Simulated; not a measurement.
Unnamed-code run on the (110) slab of TiAl (cut from a parent of space group no. 221; 10 atoms in the cell): self-consistent single point.

Level of theory: PBEsol, default PAW files made with PBE (plane waves; the unnamed code).

The change in words: vacuum of 4 angstrom (first run: 14 Å). Reference geometry:
```xyz
10
Lattice="3.1632 0.0000 0.0000 0.0000 4.4734 0.0000 0.0000 0.0000 22.9468" Properties=species:S:1:pos:R:3 pbc="T T T"
Ti     0.0000     0.0000     7.0000
Al     1.5816     2.2367     7.0000
Ti     0.0000     2.2367     9.2367
Al     1.5816     0.0000     9.2367
Ti     0.0000     0.0000    11.4734
Al     1.5816     2.2367    11.4734
Ti     0.0000     2.2367    13.7101
Al     1.5816     0.0000    13.7101
Ti     0.0000     0.0000    15.9468
Al     1.5816     2.2367    15.9468
```

Reference input (self-consistent single point, DFT, PBEsol, plane waves, default PAW files made with PBE): basis.ecutwfc = 420 eV; kpoints.mp_grid.grid = 7 5 1; hamiltonian.xc = pbesol; hamiltonian.pseudopotentials = {kind: paw} (the program's default PAW files); scf.occupations.method = gaussian; scf.occupations.width = 0.1 eV. This run's input differs from it in these lines:

Unnamed-code input:
```diff
@@ -5,14 +5,14 @@
     - [0.000000, 4.473391, 0.000000]
-    - [0.000000, 0.000000, 22.946820]
+    - [0.000000, 0.000000, 12.946827]
   atoms:
-    - { symbol: Ti, position: [0.000000, 0.000000, 0.305053] }
-    - { symbol: Al, position: [0.500000, 0.500000, 0.305053] }
-    - { symbol: Ti, position: [0.000000, 0.500000, 0.402527] }
-    - { symbol: Al, position: [0.500000, 0.000000, 0.402527] }
+    - { symbol: Ti, position: [0.000000, 0.000000, 0.154478] }
+    - { symbol: Al, position: [0.500000, 0.500000, 0.154478] }
+    - { symbol: Ti, position: [0.000000, 0.500000, 0.327240] }
+    - { symbol: Al, position: [0.500000, 0.000000, 0.327240] }
     - { symbol: Ti, position: [0.000000, 0.000000, 0.500000] }
     - { symbol: Al, position: [0.500000, 0.500000, 0.500000] }
-    - { symbol: Ti, position: [0.000000, 0.500000, 0.597473] }
-    - { symbol: Al, position: [0.500000, 0.000000, 0.597473] }
-    - { symbol: Ti, position: [0.000000, 0.000000, 0.694947] }
-    - { symbol: Al, position: [0.500000, 0.500000, 0.694947] }
+    - { symbol: Ti, position: [0.000000, 0.500000, 0.672760] }
+    - { symbol: Al, position: [0.500000, 0.000000, 0.672760] }
+    - { symbol: Ti, position: [0.000000, 0.000000, 0.845522] }
+    - { symbol: Al, position: [0.500000, 0.500000, 0.845522] }
 basis:
```

Output, abridged:

```
SCF iter   1: F=—  HF=-14992.233616 eV  |F-HF|=—  |Δ(HF+E_count)|=         —  Δρ=8.12e-3  dr2=9.93e-1  ethr=1.77e-3  ⟨swp⟩=6.2  Hψ=2317  notcnv=0
all-band conjugate gradients solve this SCF's bands
preconditioner: auto → Kerker (q_TF=auto, 2.351 Å⁻¹)
SCF iter   2: F=—  HF=-14992.210209 eV  |F-HF|=—  |Δ(HF+E_count)|=   2.34e-2  Δρ=4.15e-3  dr2=2.54e-1  ethr=1.32e-3  ⟨swp⟩=1.0  Hψ=672  notcnv=0
   [... lines left out ...]
SCF iter   6: F=—  HF=-14992.198025 eV  |F-HF|=—  |Δ(HF+E_count)|=   5.57e-5  Δρ=5.28e-5  dr2=1.37e-5  ethr=8.49e-8  ⟨swp⟩=2.6  Hψ=931  notcnv=0  defer=5
SCF iter   7: F=—  HF=-14992.198024 eV  |F-HF|=—  |Δ(HF+E_count)|=   8.79e-7  Δρ=1.80e-5  dr2=1.03e-6  ethr=1.82e-8  ⟨swp⟩=2.0  Hψ=683  notcnv=0  defer=5
SCF iter   8: F=—  HF=-14992.198024 eV  |F-HF|=—  |Δ(HF+E_count)|=   5.93e-8  Δρ=6.12e-6  dr2=1.26e-7  ethr=1.38e-9  ⟨swp⟩=2.0  Hψ=925  notcnv=0  defer=5
SCF iter   9: F=-14992.198024 eV  HF=-14992.198024 eV  |F-HF|=1.01e-8  |Δ(HF+E_count)|=   1.45e-8  Δρ=1.63e-6  dr2=1.76e-8  ethr=1.33e-10  ⟨swp⟩=9.7  Hψ=2047  notcnv=0
SCF 1 converged in 9 iterations: F = -14992.198024 eV  dr2 = 1.76e-8
Free energy (F): -14992.198024 eV
Internal energy: -14992.122630 eV  (E = F + TS)
E sigma→0 (E₀):  -14992.160327 eV
Entropy (-TS):   -0.075394 eV (-7.539 meV/atom)
Fermi energy:    9.406070 eV
--- Forces (eV/Å), atoms counted from 1 ---
  atom   1  Ti     0.00000000     0.00000000    -0.19673505
  atom   2  Al     0.00000000     0.00000000    -0.51250976
  atom   3  Ti     0.00000000     0.00000000     0.15698835
  atom   4  Al     0.00000000     0.00000000    -0.07428935
  atom   5  Ti     0.00000000     0.00000000     0.00000000
  atom   6  Al     0.00000000     0.00000000     0.00000000
  atom   7  Ti     0.00000000     0.00000000    -0.15698835
  atom   8  Al     0.00000000     0.00000000     0.07428935
  atom   9  Ti     0.00000000     0.00000000     0.19673505
  atom  10  Al     0.00000000     0.00000000     0.51250976
--- Stress (GPa, compression-positive) ---
       -2.895835       0.000000       0.000000
        0.000000      -3.688657       0.000000
        0.000000       0.000000      -1.135539
  P = ⅓ Tr σ = -2.5733 GPa (-25.733 kbar)
  The stress holds the Pulay correction. Without it, at fixed plane waves, as pw.x and ABINIT print it: P = -2.6000 GPa
```

The run converged in 9 iterations. Against the reference run the free energy falls by 40.8 meV/atom and the largest force goes from 0.449 to 0.513 eV/Å.

The starting cell comes from a database of computed structures (which also holds hypothetical and non-ambient phases and stackings), without a prior relaxation at this level. The slab is cut from that crystal, and its faces are unrelaxed. Its lattice was rescaled by up to half a per cent. Spin polarisation is off.
